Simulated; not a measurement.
C_O in corundum (start: the O site; 120-site cell, 2×2×2 Γ-centred sampling). Method: PBE, PAW (plane waves to 420 eV). Total energies of the localised charge states, counted from that of charge +1, and their image corrections (point charge with alignment); the host's valence-band maximum lies at 7.358 eV on the cells' energy zero and its gap is 5.85 eV.

```json
[
 {"charge": "+1", "moment (μB)": "1.0", "E − E(first) (eV)": "0.000", "correction (eV)": "0.153"},
 {"charge": "0", "moment (μB)": "2.0", "E − E(first) (eV)": "8.879", "correction (eV)": "0.000"},
 {"charge": "−1", "moment (μB)": "1.0", "E − E(first) (eV)": "18.611", "correction (eV)": "0.187"},
 {"charge": "−2", "moment (μB)": "not spin-polarised", "E − E(first) (eV)": "29.616", "correction (eV)": "0.726"}
]
```

Task: Derive the transition levels above the valence-band maximum and say which of them are thermodynamic.

Result: A level is the Fermi energy at which two charges have equal formation energy: ε(q/q′) = [E(q′) + corr(q′) − E(q) − corr(q)] / (q − q′) − E_VBM.
ε(+1/0) = [(8.879 + 0.000) − (0.000 + 0.153)] / 1 − 7.358 = 1.37 eV
ε(0/−1) = [(18.611 + 0.187) − (8.879 + 0.000)] / 1 − 7.358 = 2.56 eV
ε(−1/−2) = [(29.616 + 0.726) − (18.611 + 0.187)] / 1 − 7.358 = 4.19 eV
Thermodynamic levels at least 0.1 eV inside the gap: (+1/0) at 1.37 eV; (0/−1) at 2.56 eV; (−1/−2) at 4.19 eV. They hold to tenths of an eV in this cell. Only the charges listed were compared, and charge +1 was started only at 1 μB: a high-spin state of 3 μB wasn't tried, and if it lies lower, the (+1/0) level moves up. Flagged in the runs: a host whose relaxation on this sampling wasn't shown to rest.
